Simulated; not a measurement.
## Hf2N (P4_2/mnm): band-structure transport figures

Here is the system:

```xyz
6
Lattice="5.2910 0.0000 0.0000 0.0000 5.2910 0.0000 0.0000 0.0000 3.2321" Properties=species:S:1:pos:R:3 pbc="T T T"
Hf     1.5618     1.5618     0.0000
Hf     3.7292     3.7292     0.0000
Hf     1.0837     4.2073     1.6160
Hf     4.2073     1.0837     1.6160
N      0.0000     0.0000     0.0000
N      2.6455     2.6455     1.6160
```

The numbers are results of PBEsol, rigid bands (plane waves, PAW, scalar-relativistic), not measurements. How the cell was made: cell and atoms relaxed with PBEsol.

The density of states at the Fermi level comes out as 2.46 states/(eV·cell), both spins. The bare Sommerfeld coefficient is 0.97 mJ/(mol of atoms·K²), the drude plasma energy comes out as 3.3 (x), 3.3 (y), 5.6 (z) eV and the root-mean-square Fermi velocity is 5.0e5 m/s. The resistivity times τ is 44 (x), 44 (y), 15.8 (z) ×10⁻²² Ω·m·s.

A metal at this level (no band gap); rigid bands, thermally averaged at 300 K, both spins. Spin-orbit coupling is left out, which matters with elements this heavy. τ is one relaxation time for all states.

Computed structure with no diffraction record at hand here (it may be known, metastable or hypothetical): Hf2N (P4_2/mnm).
